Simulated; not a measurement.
Consider a periodic stack without vacuum, TiAl (1 0 1) on monoclinic HfO2 (1 0 0) (film strained to the substrate, faces as cut): substrate slab Hf12O24, film Ti8Al8, surface cells [[0, 1], [-1, 0]] and [[2, 0], [0, 1]], film strained by -5.3 and +5.2 %, faces O/O and AlTi/AlTi as cut (like faces can put a slab off its formula). Its start:

```yaml
crystal:
  lattice:
    - [5.35251, -0.00034, -0.00108]
    - [0.00002, 5.20978, -0.16476]
    - [0.44288, 0.92683, 25.12549]
  atoms:
    - { symbol: Hf, position: [0.29892, 0.40387, 0.17764] }
    - { symbol: Hf, position: [0.98225, 0.33346, 0.06666] }
    - { symbol: Hf, position: [0.48378, 0.90164, 0.06721] }
    - { symbol: Hf, position: [0.79960, 0.82342, 0.17767] }
    - { symbol: O, position: [0.47402, 0.69349, 0.13708] }
    - { symbol: O, position: [0.79976, 0.03894, 0.10666] }
    - { symbol: O, position: [0.29931, 0.19506, 0.10649] }
    - { symbol: O, position: [0.97477, 0.53825, 0.13691] }
    - { symbol: O, position: [0.53701, 0.12011, 0.21272] }
    - { symbol: O, position: [0.71769, 0.58976, 0.03518] }
    - { symbol: O, position: [0.21913, 0.64750, 0.03365] }
    - { symbol: O, position: [0.03763, 0.10518, 0.21265] }
    - { symbol: Hf, position: [0.12336, 0.40025, 0.38039] }
    - { symbol: Hf, position: [0.80442, 0.31910, 0.26865] }
    - { symbol: Hf, position: [0.30470, 0.90261, 0.26878] }
    - { symbol: Hf, position: [0.62477, 0.81514, 0.38018] }
    - { symbol: O, position: [0.30034, 0.68826, 0.33838] }
    - { symbol: O, position: [0.62916, 0.02918, 0.31041] }
    - { symbol: O, position: [0.12851, 0.18908, 0.31062] }
    - { symbol: O, position: [0.80013, 0.52887, 0.33805] }
    - { symbol: O, position: [0.36323, 0.11481, 0.41480] }
    - { symbol: O, position: [0.56774, 0.60511, 0.23376] }
    - { symbol: O, position: [0.06762, 0.61879, 0.23386] }
    - { symbol: O, position: [0.85991, 0.10051, 0.41459] }
    - { symbol: Hf, position: [0.93665, 0.38746, 0.58095] }
    - { symbol: Hf, position: [0.62768, 0.31115, 0.47055] }
    - { symbol: Hf, position: [0.12965, 0.89776, 0.47120] }
    - { symbol: Hf, position: [0.44665, 0.79606, 0.58296] }
    - { symbol: O, position: [0.11733, 0.70463, 0.54241] }
    - { symbol: O, position: [0.44951, 0.03202, 0.51367] }
    - { symbol: O, position: [0.96133, 0.19747, 0.50956] }
    - { symbol: O, position: [0.63244, 0.53232, 0.54093] }
    - { symbol: O, position: [0.24313, 0.47141, 0.62944] }
    - { symbol: O, position: [0.39127, 0.59943, 0.43653] }
    - { symbol: O, position: [0.89057, 0.61576, 0.43544] }
    - { symbol: O, position: [0.71372, 0.07638, 0.60427] }
    - { symbol: Ti, position: [0.49750, 0.53264, 0.69122] }
    - { symbol: Ti, position: [0.00049, 0.55589, 0.69368] }
    - { symbol: Al, position: [0.24808, 0.01856, 0.69582] }
    - { symbol: Al, position: [0.74747, 0.02538, 0.67753] }
    - { symbol: Ti, position: [0.48495, 0.22304, 0.78296] }
    - { symbol: Ti, position: [0.98262, 0.22191, 0.78158] }
    - { symbol: Al, position: [0.23763, 0.71914, 0.78301] }
    - { symbol: Al, position: [0.73280, 0.72591, 0.78174] }
    - { symbol: Ti, position: [0.47555, 0.89588, 0.87551] }
    - { symbol: Ti, position: [0.97551, 0.90524, 0.87188] }
    - { symbol: Al, position: [0.22463, 0.41003, 0.87614] }
    - { symbol: Al, position: [0.72687, 0.40995, 0.87677] }
    - { symbol: Ti, position: [0.46985, 0.56070, 0.97355] }
    - { symbol: Ti, position: [0.96941, 0.63726, 0.96859] }
    - { symbol: Al, position: [0.21221, 0.11105, 0.96334] }
    - { symbol: Al, position: [0.71956, 0.09837, 0.96371] }
```

The start was prepared with a machine-learned potential and then by 32 earlier steps of this PBE relaxation, so it is already nearly relaxed. The result is one local minimum, with the in-plane cell held and forces under 0.04 eV/Å; the film can end far from its bulk form.

Level of theory: PBE (plane waves to 420 eV, PAW). Scalar-relativistic, without spin–orbit coupling; the runs are not spin-polarised; PBE gaps are too small against experiment. Its k-point mesh 5×5×1, Fermi–Dirac width 0.05 eV.

**Question.** The start is nearly relaxed, so read the geometry of the relaxed interface off it: the area, the period, the gaps between the outermost planes and the contacts across the interfaces.

**Answer.** The interface area is 27.9 Å² and the period comes out as 25.15 Å. The gaps between the outermost planes at the two interfaces is 1.21 and 1.51 Å. The Hf–Ti contacts across the interfaces within 1.22 times the sum of covalent radii comes out as 10, mean 3.48 Å and the Al–Hf contacts across the interfaces within 1.22 times the sum of covalent radii is 7, mean 3.17 Å. The O–Ti contacts across the interfaces within 1.22 times the sum of covalent radii comes out as 6, mean 2.10 Å and the Al–O contacts across the interfaces within 1.22 times the sum of covalent radii comes out as 1, mean 1.87 Å.
